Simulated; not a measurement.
How far PBE and r2SCAN part for InSb, strain tensor (xx, yy, zz, yz, xz, xy) = (−1.00, −1.13, +0.34, −0.84, +0.43, −1.61) %

Base system: InSb in the wurtzite structure (space group P6_3mc, No. 186; a = 4.680 Å, c = 7.700 Å; a cell from a computed database, its experimental status unchecked). Axes: x lies along a and z along c of the hexagonal cell.

(Cell as relaxed with PBE.)

Levels (PAW, earlier PAW set): PBE (420 eV, spin-orbit coupling left out); r2SCAN (500 eV, no spin-orbit coupling).

Each level relaxes its own structure.

| base | PBE | r2SCAN |
|---|---|---|
| volume per atom | 36.51 Å³ | 35.24 Å³ |
| lattice parameter a | 4.680 Å | 4.624 Å |

One thing is altered: strain tensor (xx, yy, zz, yz, xz, xy) = (−1.00, −1.13, +0.34, −0.84, +0.43, −1.61) %, atoms relaxed at fixed cell.

| quantity | PBE | r2SCAN |
|---|---|---|
| shortest interatomic distance | 2.841 Å | 2.809 Å |
| energy relative to the base (free energy F) | +5.3 meV/atom | +5.9 meV/atom |
| largest internal atomic displacement | 0.037 Å | 0.037 Å |
| pressure (mean of the normal stresses, compression positive) | 0.7 GPa | 0.8 GPa |

PBE's shortest interatomic distance lies 0.032 Å above r2SCAN's (1.1 %); PBE's energy relative to the base lies 0.6 meV/atom below r2SCAN's; the two agree on the largest internal atomic displacement. Neither level is exact; r2SCAN is the comparison here, not a measurement.

Whether these cells are dynamically stable was not tested. The base started in Cmc2_1 and relaxed to P6_3mc at this level. All final runs are without spin polarisation. This is not the structure that InSb has at room temperature and ambient pressure.
